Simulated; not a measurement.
SiS2 (I-42d, No. 122, 6 atoms in the cell; start mp-7583; a measured phase of this formula has another space group), treated with r²SCAN (PAW).

Numerical settings: plane-wave cutoff 500 eV, 10×10×10 k mesh, Fermi–Dirac smearing 0.05 eV, scalar-relativistic PAW data made under PBE.

Cell (relaxed at this level):

```cif
data_S8Si4
_chemical_formula_sum 'Si4 S8'
_space_group_name_H-M_alt 'I-42d'
_space_group_IT_number 122
_space_group_name_Hall 'I -4 2bw'
_cell_length_a 5.55763
_cell_length_b 5.55763
_cell_length_c 8.68885
_cell_angle_alpha 90.000
_cell_angle_beta 90.000
_cell_angle_gamma 90.000
loop_
_atom_site_label
_atom_site_type_symbol
_atom_site_symmetry_multiplicity
_atom_site_Wyckoff_symbol
_atom_site_fract_x
_atom_site_fract_y
_atom_site_fract_z
_atom_site_occupancy
Si1 Si 4 a 0.00000 0.00000 0.00000 1
S1 S 8 d 0.25000 0.28249 0.37500 1
```
(The calculation used a cell of 6 atoms; values per cell refer to that cell.)

Task: Estimate the band gap that the calculation returns.

Result: 
* **band gap**: 3.56 eV (on the SCF k mesh)

Note: the relaxation could not lower the start's symmetry, so the cell can be a saddle point above a distorted one.

Computed values are for the static lattice.

It cost roughly 2.4 core-minutes of CPU time.

A start named mp-… is a Materials Project structure, which need not be a measured phase.
